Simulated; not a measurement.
Take Cd in the hcp (Mg type) structure (space group P6_3/mmc, No. 194; a = 3.029 Å, c = 5.759 Å; relaxed with 0.1 eV smearing) as the base. Axes: x lies along a and z along c of the hexagonal cell.

One thing is altered: the cell is stretched by 0.44 % along z with no lateral relaxation, atoms relaxed at fixed cell.

Levels (PAW): PBE (420 eV, no SOC); r2SCAN (500 eV, no SOC).

The geometry is relaxed with PBE.

- PBE pressure = -0.1 GPa

Task: How does going to r2SCAN change the pressure?

Result: The pressure falls by 2.3 GPa, from -0.1 GPa to -2.4 GPa.

Single points use the geometry relaxed with PBE. Their cutoffs differ, which shifts pressures a little. The cells carry an imposed strain or load. No phonon test of stability was made.
